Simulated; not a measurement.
Start from LaAlO₃ (space group R-3c, No. 167; a = 5.4124 Å, c = 13.1925 Å (hexagonal axes)). Axes: x lies along a and z along c of the hexagonal cell.

(Cell as relaxed with PBE.)

Levels (PAW, earlier PAW set): PBE (420 eV, without spin-orbit coupling); PBEsol (420 eV, no spin-orbit coupling).

Each level relaxes its own structure.

```csv
base,PBE,PBEsol
volume per atom,11.16 Å³,10.79 Å³
lattice parameter a,5.412 Å,5.353 Å
band gap,4.02 eV,3.94 eV
```

One thing is altered: the symmetric strain tensor [-0.0256 0.0122 0.0057; 0.0122 0.0003 -0.0106; 0.0057 -0.0106 0.0038], atoms relaxed at fixed cell.

```json
[
 {"quantity": "valley order (the lowest conduction-band minima on the path, energy above the VBM, named in the base's zone)", "PBE": "Γ 3.88 eV; F (1/2, 1/2, 0) 4.46 eV; F (1/2, 0, 1/2) 4.47 eV; F (0, 1/2, 1/2) 4.49 eV", "PBEsol": "___"},
 {"quantity": "valence-band top at Γ (three highest levels, from the VBM)", "PBE": "0.00, -0.26, -0.35 eV", "PBEsol": "___"},
 {"quantity": "largest internal atomic displacement", "PBE": "0.295 Å", "PBEsol": "___"},
 {"quantity": "stress (xx, yy, zz, yz, xz, xy; compression positive)", "PBE": "(9.27, 1.76, 2.34, 2.72, -1.73, -3.04) GPa", "PBEsol": "___"}
]
```

Question: What does PBEsol give?

Answer: 
- valley order (the lowest conduction-band minima on the path, energy above the VBM, named in the base's zone), PBEsol: Γ 3.75 eV; F (1/2, 1/2, 0) 4.55 eV; F (1/2, 0, 1/2) 4.56 eV; F (0, 1/2, 1/2) 4.59 eV
- valence-band top at Γ (three highest levels, from the VBM), PBEsol: 0.00, -0.27, -0.37 eV
- largest internal atomic displacement, PBEsol: 0.273 Å
- stress (xx, yy, zz, yz, xz, xy; compression positive), PBEsol: (10.01, 2.02, 2.63, 2.84, -1.85, -3.22) GPa

Both order the valleys alike; PBE's largest internal atomic displacement lies 0.022 Å above PBEsol's. Neither level is exact; PBEsol is the comparison here, not a measurement.

No phonon test of stability was made.
